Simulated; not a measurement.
System: Ir vacancy in ZrIr3 (Pm-3m) (neutral cell). The step: a nearby Ir atom hops onto the vacant site; the atom moves 2.83 Å along (-0.50, 0.00, 0.50) of the unit cell; the moving atom starts with neighbours Ir at 2.78, 3 Ir at 2.79, 2 Ir at 2.83, Ir at 2.85; 4 Zr at 2.80 Å and ends with Ir at 2.78, 3 Ir at 2.79, 2 Ir at 2.83, Ir at 2.85; 4 Zr at 2.80 Å. DFT values are from the program (plane-wave PAW, 420 eV unless said) in a cell of 32 host sites, spin-restricted, static, with no finite-size correction. Forms of the defect that were not tried may lie lower. For the PBE band: the program found a first-order saddle point.

| Level | Forward barrier (eV) | Cost of the band or of the saddle's single point |
|---|---|---|
| CHGNet universal potential (has no charge state), its own band | 0.82 | - |
| PBE, a 2×2×2 k-point mesh shifted by half a step, band relaxed | 1.68 | around 50 core-minutes (rough) |
| PBE, a 4×4×4 k-point mesh shifted by half a step, same geometries | 1.93 | about 7 core-minutes (a rough figure) |
| r2SCAN at 500 eV, a 2×2×2 k-point mesh shifted by half a step, same geometries | … | roughly 2.1 core-minutes |

Q: Complete the blanks.

A: 
- r2SCAN at 500 eV, a 2×2×2 k-point mesh shifted by half a step, same geometries, Forward barrier (eV): 1.70

The program is a code for electronic structure.
